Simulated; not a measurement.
Results of RPBE (PAW) for rutile NiF2.

Settings: plane-wave cutoff 520 eV, 8×8×12 k mesh (along the axes of the cell as run), Fermi–Dirac smearing 0.01 eV, spin-polarised with parallel moments, scalar-relativistic PAW data made under PBE.

Properties against volume:

Shape and atoms are relaxed at each volume.

```csv
V (Å³/atom),P (GPa),direct gap at Γ (eV),c (Å),a (Å)
11.676,4.00,0.919,3.136,4.726
11.919,1.87,0.916,3.149,4.766
12.162,-0.01,0.913,3.161,4.805
12.405,-1.63,0.909,3.171,4.845
12.649,-3.05,0.904,3.178,4.887
```

A straight line through the gaps at Γ against ln V gives a volume deformation potential dE_g(Γ)/d ln V of -0.2 eV: the gap at Γ widens under compression.

Note: the magnetic order was assumed, not searched for or taken from measurement; the volume lies 9 % above that of the published cell; without U or exact exchange, gaps and moments of open d shells tend to come out too small; the bulk modulus comes from volumes at which shape and atoms were relaxed.
